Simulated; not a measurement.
## BAs: response to strain

The reference is BAs in the zinc blende structure (space group F-43m, No. 216; a = 4.809 Å). Axes: x, y, z lie along the cube axes.

Strains are applied to the cell and any free atomic positions relax; under biaxial strain the out-of-plane vector relaxes too.

Method: PBE, PAW, cutoff 420 eV, no spin-orbit coupling.

| biaxial strain, plane normal [111], relaxed out of plane (%) | out-of-plane strain (%) |
|---|---|
| 0 | 0.00 |
| 0.42 | -0.09 |
| 0.83 | -0.17 |
| 1.25 | ? |
| 1.67 | -0.34 |
| 2.08 | -0.42 |
| 2.5 | -0.50 |

Problem. Fit ε⊥ = −νε + γε² (strains in %) to the rows shown and predict the withheld row.

Solution. Least squares on the printed values gives ν = 0.21 (the biaxial Poisson response) and γ = 0.004 (largest residual 0.00 %); this predicts -0.26 %, and the run gives -0.26 %, in agreement.

Stability against distortions was not tested.
